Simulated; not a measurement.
# CsCl-type RbAu

Level of theory: PBE (PAW).

Run with plane-wave cutoff 520 eV, scalar-relativistic PAW data made under PBE.

Cell: relaxed at this level.

For CsCl-type RbAu, the equilibrium lattice constant a is 4.194 Å. The bulk modulus is 12.2 GPa.

Note: the bulk modulus is −V dP/dV from two relaxed cells at ±2 % in volume; the volume lies 7 % above that of the published cell.

Spin–orbit coupling is not included; it can shift volumes and moduli of such heavy elements.

The computed numbers hold no vibrational or temperature effects.

Computing time: around 24 core-seconds (rough).

The program is an electronic-structure code.
